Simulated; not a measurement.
**Response to strain in Al2Au**

The parent structure is Al₂Au (space group Fm-3m, No. 225; relaxed with 0.1 eV smearing).

```xyz
3
Lattice="0.0000 3.0305 3.0305 3.0305 0.0000 3.0305 3.0305 3.0305 0.0000" Properties=species:S:1:pos:R:3 pbc="T T T"
Al     1.5153     1.5153     1.5153
Al     4.5458     4.5458     4.5458
Au     0.0000     0.0000     0.0000
```

Cartesian axes are those of the cell as printed.

Strains are applied to the cell and any free atomic positions relax; under biaxial strain the out-of-plane vector relaxes too.

All numbers come from DFT with PBE, PAW potentials and a 420 eV plane-wave cutoff, scalar-relativistic without spin-orbit coupling.

| biaxial strain, plane normal [001], relaxed out of plane (%) | out-of-plane strain (%) |
|---|---|
| 0 | 0.00 |
| 0.5 | -0.61 |
| 1 | -1.20 |
| 1.5 | ? |
| 2 | -2.32 |
| 2.5 | -2.84 |
| 3 | -3.35 |

Task: Fit ε⊥ = −νε + γε² (strains in %) to the rows shown and predict the withheld row.

Result: Least squares on the printed values gives ν = 1.24 (the biaxial Poisson response) and γ = 0.042 (largest residual 0.00 %); this predicts -1.77 %, and the run gives -1.78 %, in agreement.

No phonon test of stability was made.
